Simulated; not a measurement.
A self-consistent single point of a (100) slab of Mg2Ge (cut from a parent of space group no. 225; 12 atoms in the cell) with the unnamed code.

Method: PBE, PAW files (plane waves; the unnamed code).

The change in words: lattice scaled in the plane by 0.985; basis.ecutwfc: 420 eV → 250 eV. Reference geometry:
```xyz
12
Lattice="4.5618 0.0000 0.0000 -4.5618 4.5618 0.0000 0.0000 0.0000 23.1450" Properties=species:S:1:pos:R:3 pbc="T T T"
Ge     0.0000     0.0000    10.7764
Ge    -2.2809     2.2809     7.5921
Ge     0.0000     0.0000    17.1450
Ge    -2.2809     2.2809    13.9607
Mg     2.2809     0.0000     6.0000
Mg     0.0000     2.2809     6.0000
Mg     0.0000     2.2809     9.1843
Mg     2.2809     0.0000     9.1843
Mg     2.2809     0.0000    12.3686
Mg     0.0000     2.2809    12.3686
Mg     0.0000     2.2809    15.5529
Mg     2.2809     0.0000    15.5529
```

Reference input (self-consistent single point, DFT, PBE, plane waves, PAW files): basis.ecutwfc = 420 eV; kpoints.mp_grid.grid = 5 5 1; hamiltonian.xc = pbe; hamiltonian.pseudopotentials = {kind: paw} (the program's default PAW files); scf.occupations.method = gaussian; scf.occupations.width = 0.1 eV. This run's input differs from it in these lines:

Unnamed-code input:
```diff
@@ -3,4 +3,4 @@
   lattice:
-    - [4.561816, 0.000000, 0.000000]
-    - [-4.561816, 4.561816, 0.000000]
+    - [4.493389, 0.000000, 0.000000]
+    - [-4.493389, 4.493389, 0.000000]
     - [0.000000, 0.000000, 23.145000]
@@ -20,3 +20,3 @@
 basis:
-  ecutwfc: 420.0 eV
+  ecutwfc: 250.0 eV
 kpoints:
```

Output, abridged:

```
SCF iter   1: F=—  HF=-32568.263282 eV  |F-HF|=—  |Δ(HF+E_count)|=         —  Δρ=2.61e-2  dr2=3.52e1  ethr=3.10e-3  ⟨swp⟩=12.2  Hψ=2604  notcnv=0  defer=3
all-band conjugate gradients solve this SCF's bands
preconditioner: auto → LDOS
SCF iter   2: F=—  HF=-32566.418465 eV  |F-HF|=—  |Δ(HF+E_count)|=    1.84e0  Δρ=1.37e-2  dr2=6.44e0  ethr=3.10e-3  ⟨swp⟩=2.0  Hψ=833  notcnv=0  defer=37
   [... lines left out ...]
SCF iter  10: F=—  HF=-32565.737783 eV  |F-HF|=—  |Δ(HF+E_count)|=   1.32e-4  Δρ=1.67e-5  dr2=6.33e-6  ethr=2.73e-8  ⟨swp⟩=2.0  Hψ=706  notcnv=0  defer=47
SCF iter  11: F=—  HF=-32565.737783 eV  |F-HF|=—  |Δ(HF+E_count)|=   4.70e-7  Δρ=5.55e-6  dr2=8.48e-7  ethr=4.65e-9  ⟨swp⟩=2.0  Hψ=661  notcnv=0  defer=47
SCF iter  12: F=—  HF=-32565.737783 eV  |F-HF|=—  |Δ(HF+E_count)|=   9.47e-8  Δρ=2.41e-6  dr2=1.02e-7  ethr=6.24e-10  ⟨swp⟩=2.0  Hψ=528  notcnv=0  defer=47
SCF iter  13: F=-32565.737783 eV  HF=-32565.737783 eV  |F-HF|=6.43e-9  |Δ(HF+E_count)|=   2.16e-8  Δρ=1.04e-6  dr2=1.70e-8  ethr=7.35e-11  ⟨swp⟩=15.5  Hψ=2139  notcnv=0
SCF 1 converged in 13 iterations: F = -32565.737783 eV  dr2 = 1.70e-8
Free energy (F): -32565.737783 eV
Internal energy: -32565.703330 eV  (E = F + TS)
E sigma→0 (E₀):  -32565.720556 eV
Entropy (-TS):   -0.034453 eV (-2.871 meV/atom)
Fermi energy:    1.750664 eV
--- Forces (eV/Å), atoms counted from 1 ---
  atom   1  Ge     0.00000000    -0.00000000    -0.14943421
  atom   2  Ge     0.00000000     0.00000000    -0.08410917
  atom   3  Ge     0.00000000     0.00000000    -0.12826746
  atom   4  Ge     0.00000000     0.00000000    -0.37207902
  atom   5  Mg    -0.00000000     0.00000000    -0.12180242
  atom   6  Mg     0.00000000     0.00000000    -0.12180242
  atom   7  Mg    -0.00000000    -0.00000000     0.07424263
  atom   8  Mg    -0.00000000     0.00000000     0.07424263
   [... lines left out ...]
  atom  12  Mg     0.00000000     0.00000000     0.31712939
--- Stress (GPa, compression-positive) ---
        0.446781       0.000000      -0.000000
        0.000000       0.446781       0.000000
       -0.000000       0.000000       0.839020
  P = ⅓ Tr σ = 0.5775 GPa (5.775 kbar)
  The stress holds the Pulay correction. Without it, at fixed plane waves, as pw.x and ABINIT print it: P = -10.1582 GPa
```

The run converged in 13 iterations. Against the reference run the free energy rises by 360 meV/atom and the largest force hardly changes (0.380 to 0.372 eV/Å).

The starting cell comes from a database of computed structures (which also holds hypothetical and non-ambient phases and stackings), without a prior relaxation at this level. The slab is cut from that crystal, and its faces are unrelaxed. Its lattice was rescaled in the plane by a random factor within 2.5 % of one. For this run, on top of that: lattice scaled in the plane by 0.985. Spin polarisation is off, though cut faces can carry moments; the slab shows no gap. The two faces of this cut differ, and no dipole correction was used. The cutoff lies below the one recommended for these files.
